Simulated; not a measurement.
Consider MnP in the zinc blende structure (space group F-43m, No. 216; ferromagnetic; a hypothetical phase, not in the database extracts checked; relaxed with 0.1 eV smearing).

```xyz
2
Lattice="0.0000 2.5163 2.5163 2.5163 0.0000 2.5163 2.5163 2.5163 0.0000" Properties=species:S:1:pos:R:3 pbc="T T T"
P      1.2582     1.2582     1.2582
Mn     0.0000     0.0000     0.0000
```

Cartesian axes are those of the cell as printed.

Calculations: DFT with PBEsol, PAW potentials and a 420 eV plane-wave cutoff, scalar-relativistic without spin-orbit coupling.

Strains are applied to the cell and any free atomic positions relax; under biaxial strain the out-of-plane vector relaxes too.

One change was made to it. Results:

The energy goes up by 60 meV/atom; the largest site moment decreases by 0.33 μB to 0.93 μB; the magnetic state remains ferromagnetic.

Question: Name the change that was made.
(A) isotropic strain −2.46 %
(B) isotropic strain −3.21 %
(C) strain tensor (xx, yy, zz, yz, xz, xy) = (−1.77, +1.91, −0.03, −0.42, −0.59, −0.55) %
(D) biaxial strain −0.66 %, plane normal [001], relaxed out of plane

Answer: B, isotropic strain −3.21 %. For comparison, the energy relative to the base in the other runs: biaxial strain −0.66 %, plane normal [001], relaxed out of plane gives +0.1 meV/atom; strain tensor (xx, yy, zz, yz, xz, xy) = (−1.77, +1.91, −0.03, −0.42, −0.59, −0.55) % gives -0.1 meV/atom; isotropic strain −2.46 % gives +34 meV/atom.

Other magnetic orders, which the real material may have, were not ruled out. The zinc blende cell is held by its symmetry: in the run with the general strain tensor, the shear stresses push the cell further from the cubic shape, and the energy does not rise, so the cubic cell is unstable to shear. Phonons were not computed.
